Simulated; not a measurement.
The parent structure is NaCl in the rock salt structure (space group Fm-3m, No. 225; a = 5.6955 Å). Axes: x, y, z lie along the cube axes.

Calculations: PBE (plane waves to 420 eV, PAW, scalar-relativistic without spin-orbit coupling).

Now apply this change: uniaxial strain ε_zz = +2.00 %, all other strain components held at zero; the atoms relax in the strained cell.

Predict the stress tensor and what it implies for the stiffness.

Stress of the strained cell less that of the base (GPa, compression positive):
```
  -0.23    0.00    0.00
   0.00   -0.23    0.00
   0.00    0.00   -0.82
```

Then −Δσ_ii/ε with ε = 0.0200 gives secant stiffness values (nonlinear terms included at this strain): C33 ≈ 41 GPa.

Whether these cells are dynamically stable was not tested.

The program is a quantum-chemistry and plane-wave code.
